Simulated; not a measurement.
Ti, pressure series

Start from Ti in the hcp (Mg type) structure (space group P6_3/mmc, No. 194; a = 2.9391 Å, c = 4.6501 Å).

Cell and atoms are relaxed at each pressure.

The values are results of PBE/PAW, scalar-relativistic without spin-orbit coupling, not measurements.

Two rows of this table had their results exchanged by mistake.

```json
[
 {"pressure": "pressure −2 GPa", "volume per atom (Å³)": "17.72", "shortest distance (Å)": "2.896", "band gap": "zero"},
 {"pressure": "pressure −1 GPa", "volume per atom (Å³)": "17.55", "shortest distance (Å)": "2.887", "band gap": "zero"},
 {"pressure": "pressure 3 GPa", "volume per atom (Å³)": "13.16", "shortest distance (Å)": "2.634", "band gap": "zero"},
 {"pressure": "pressure 7 GPa", "volume per atom (Å³)": "16.44", "shortest distance (Å)": "2.826", "band gap": "zero"},
 {"pressure": "pressure 15 GPa", "volume per atom (Å³)": "15.58", "shortest distance (Å)": "2.777", "band gap": "zero"},
 {"pressure": "pressure 30 GPa", "volume per atom (Å³)": "14.35", "shortest distance (Å)": "2.705", "band gap": "zero"},
 {"pressure": "pressure 50 GPa", "volume per atom (Å³)": "16.95", "shortest distance (Å)": "2.855", "band gap": "zero"},
 {"pressure": "pressure 75 GPa", "volume per atom (Å³)": "12.04", "shortest distance (Å)": "2.569", "band gap": "zero"},
 {"pressure": "pressure 100 GPa", "volume per atom (Å³)": "11.11", "shortest distance (Å)": "2.452", "band gap": "zero"}
]
```

Which two?

The rows for pressure 3 GPa and pressure 50 GPa: the volume has to fall steadily with pressure, so 16.95 Å³ belongs to pressure 3 GPa and 13.16 Å³ to pressure 50 GPa.

Load acts through the strain it causes; cell and atoms are relaxed under it. Whether these cells are dynamically stable was not tested. Competing high-pressure phases were not computed. All final runs are without spin polarisation.
